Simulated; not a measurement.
```
CELL_PARAMETERS angstrom
      4.42790     0.00000     0.00000
      0.00000     4.42790     0.00000
      0.00000     0.00000    55.88707
ATOMIC_POSITIONS crystal
  Cd 0.00000 0.00000 0.00140
  S  0.50000 0.00000 0.02580
  Hg 0.50000 0.50000 0.05111
  Se 0.00000 0.50000 0.07904
  Hg 0.00000 0.00000 0.10697
  Se 0.50000 0.00000 0.13497
  Hg 0.50000 0.50000 0.16294
  Se 0.00000 0.50000 0.19094
  Hg 0.00000 0.00000 0.21892
  Se 0.50000 0.00000 0.24693
  Hg 0.50000 0.50000 0.27490
  Se 0.00000 0.50000 0.30290
  Hg 0.00000 0.00000 0.33087
  Se 0.50000 0.00000 0.35886
  Hg 0.50000 0.50000 0.38681
  Se 0.00000 0.50000 0.41479
  Hg 0.00000 0.00000 0.44274
  Se 0.50000 0.00000 0.47070
  Hg 0.50000 0.50000 0.49866
  Se 0.00000 0.50000 0.52661
  Hg 0.00000 0.00000 0.55457
  Se 0.50000 0.00000 0.58252
  Hg 0.50000 0.50000 0.61049
  Se 0.00000 0.50000 0.63843
  Hg 0.00000 0.00000 0.66641
  Se 0.50000 0.00000 0.69435
  Hg 0.50000 0.50000 0.72235
  Se 0.00000 0.50000 0.75029
  Hg 0.00000 0.00000 0.77831
  Se 0.50000 0.00000 0.80626
  Hg 0.50000 0.50000 0.83429
  Se 0.00000 0.50000 0.86224
  Hg 0.00000 0.00000 0.89028
  Se 0.50000 0.00000 0.91823
  Hg 0.50000 0.50000 0.94624
  Se 0.00000 0.50000 0.97416
```

These are PBE (plane waves to 420 eV, PAW) values and carry that method's errors. No spin–orbit coupling; with elements this heavy it can move edges by tenths of an eV. Its k-point mesh 7×7×1, Fermi–Dirac width 0.01 eV.

Q: This cell holds two materials in layers. Name them, and give its gap.

A: A (001) superlattice of 1 double layers of CdS and 17 of HgSe (both in the zinc blende type), in-plane lattice that of HgSe; the cell holds Cd1S1Hg17Se17; its two interfaces are unlike, and offsets are their mean (CdS held in this type, which need not be the stable form).
The strain of bulk CdS held on this lattice, in plane and along the normal is +5.68 %, then -8.52 %. The PBE gap of the superlattice over the mesh and listed points off it comes out as under 0.05 eV.
